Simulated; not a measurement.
Cell of InTe on InTe (facing Te atop Te, which symmetry holds and which is mostly a maximum against sliding; InTe a predicted or substrate-bound sheet, here free), with its geometry taken from a PBE+D3(BJ) run:

```xyz
8
Lattice="4.3124 0.0000 0.0000 -2.1562 3.7346 0.0000 0.0000 0.0000 32.2600" Properties=species:S:1:pos:R:3 pbc="T T T"
Te     2.1562     1.2449     8.5076
In     0.0000     2.4897     9.9141
In     0.0000     2.4897    12.7034
Te     2.1562     1.2449    14.1084
Te     2.1562     1.2449    18.1515
In     0.0000     2.4897    19.5567
In     0.0000     2.4897    22.3460
Te     2.1562     1.2449    23.7523
```

Computed with r2SCAN (plane waves to 500 eV, PAW). Spin–orbit coupling is left out. Its k-point mesh 9×9×1, Fermi–Dirac width 0.01 eV. A dipole correction is on.

Question: Give the plane-averaged electrostatic potential energy of an electron along the normal (the smooth PAW potential), about its mean over the cell, from 5 Å under the lowest atom to 5 Å over the highest.

Answer: 
```
z (Å) | V (eV)
    3.629 | ############################## 3.37
    3.898 | ############################## 3.37
    4.032 | ############################## 3.37
    4.301 | ############################## 3.37
    4.436 | ############################## 3.37
    4.705 | ############################## 3.37
    4.839 | ############################## 3.37
    5.108 | ############################## 3.37
    5.377 | ############################## 3.37
    5.511 | ############################## 3.37
    5.780 | ############################## 3.36
    5.914 | ############################## 3.35
    6.183 | ############################## 3.31
    6.318 | ############################## 3.28
    6.586 | ############################# 3.17
    6.721 | ############################# 3.07
    6.990 | ############################ 2.72
    7.258 | ########################## 1.99
    7.393 | ######################## 1.33
    7.662 | ################## -0.92
    7.796 | ################ -1.89
    8.065 | ############### -2.06
    8.199 | ################# -1.41
    8.468 | #################### -0.49
    8.737 | ############### -2.06
    8.871 | ########### -3.56
    9.140 | ### -6.53
    9.275 | # -7.40
    9.544 |  -7.70
    9.678 |  -7.71
    9.947 | # -7.50
   10.081 | ## -7.09
   10.350 | ###### -5.42
   10.619 | ############# -2.75
   10.753 | ################# -1.37
   11.022 | ###################### 0.44
   11.157 | ####################### 0.83
   11.425 | ####################### 0.89
   11.560 | ###################### 0.57
   11.829 | ################## -1.04
   12.097 | ########### -3.80
   12.232 | ####### -5.12
   12.501 | ## -6.96
   12.635 | # -7.43
   12.904 |  -7.74
   13.038 |  -7.73
   13.307 |  -7.57
   13.442 | ## -6.86
   13.710 | ########## -4.01
   13.979 | ################## -1.20
   14.114 | ################### -0.56
   14.383 | ################## -1.25
   14.517 | ################ -1.95
   14.786 | ############### -2.09
   14.920 | ################## -1.25
   15.189 | ######################## 1.06
   15.458 | ########################### 2.26
   15.592 | ############################ 2.58
   15.861 | ############################# 2.92
   15.996 | ############################# 3.00
   16.264 | ############################# 3.00
   16.399 | ############################# 2.92
   16.668 | ############################ 2.58
   16.802 | ########################### 2.26
   17.071 | ######################## 1.06
   17.340 | ################## -1.25
   17.474 | ############### -2.09
   17.743 | ################ -1.95
   17.877 | ################## -1.25
   18.146 | ################### -0.56
   18.281 | ################## -1.20
   18.549 | ########## -4.01
   18.818 | ## -6.85
   18.953 |  -7.57
   19.222 |  -7.73
   19.356 |  -7.74
   19.625 | # -7.43
   19.759 | ## -6.96
   20.028 | ####### -5.12
   20.162 | ########### -3.80
   20.431 | ################## -1.04
   20.700 | ###################### 0.57
   20.835 | ####################### 0.89
   21.103 | ####################### 0.83
   21.238 | ###################### 0.44
   21.507 | ################# -1.36
   21.641 | ############# -2.75
   21.910 | ###### -5.42
   22.179 | ## -7.09
   22.313 | # -7.50
   22.582 |  -7.71
   22.716 |  -7.70
   22.985 | # -7.40
   23.120 | ### -6.54
   23.388 | ########### -3.56
   23.523 | ############### -2.06
   23.792 | #################### -0.49
   24.061 | ################# -1.41
   24.195 | ############### -2.06
   24.464 | ################ -1.89
   24.598 | ################## -0.92
   24.867 | ######################## 1.33
   25.001 | ########################## 1.99
   25.270 | ############################ 2.72
   25.539 | ############################# 3.07
   25.674 | ############################# 3.17
   25.942 | ############################## 3.28
   26.077 | ############################## 3.31
   26.346 | ############################## 3.35
   26.480 | ############################## 3.35
   26.749 | ############################## 3.37
   26.883 | ############################## 3.37
   27.152 | ############################## 3.37
   27.421 | ############################## 3.37
   27.555 | ############################## 3.37
   27.824 | ############################## 3.37
   27.959 | ############################## 3.37
   28.227 | ############################## 3.37
   28.362 | ############################## 3.37
   28.631 | ############################## 3.37
```
